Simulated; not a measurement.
1T (CdI2-type) CaI₂

The numbers are results of PBE (PAW), not measurements.

Settings: plane-wave cutoff 500 eV, scalar-relativistic PAW data made under PBE.

Cell: relaxed at this level.

* **equilibrium volume per atom**: 46.64 Å³/atom
* **lattice parameter a**: 4.543 Å
* **lattice parameter c**: 7.828 Å

Note: the cell comes from a level without a dispersion term, which matters for the spacing of layers, chains or molecules; the volume lies 16 % above that of the published cell; the cell has widely spaced layers and the level no dispersion term, so their spacing and the moduli can rest on weak binding.

Spin–orbit coupling is not included.

Static lattice: no zero-point or thermal effects.

It cost roughly 3 core-minutes of CPU time.
